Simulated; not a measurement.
By PBEsol, the system below comes out a metal.

Crystal: Co$_{3}$Si (P6_3/mmc, not sure to be the ambient phase, 8 atoms a cell, 10.7 Å³ an atom, -13 GPa at this level); planes in its conventional cell.

Level of theory: PBEsol (plane waves, PAW).

G/A = (e²/h) × open channels of both spins per area, as a mean over 0.1 eV about the Fermi level, without spin-orbit coupling, for the cells as given. The runs are non-magnetic (no spin polarisation); a magnetic state, which so cobalt-rich a compound may well prefer, would give other values.

```tsv
plane	area (Å²)	G/A (10¹⁵ S/m²)
(100)	19.8	0.45
(110)	34.2	?
(111)	40.4	?
```

Problem. What belongs in the gaps?

Solution. 
- (110), G/A (10¹⁵ S/m²): 0.44
- (111), G/A (10¹⁵ S/m²): 0.74
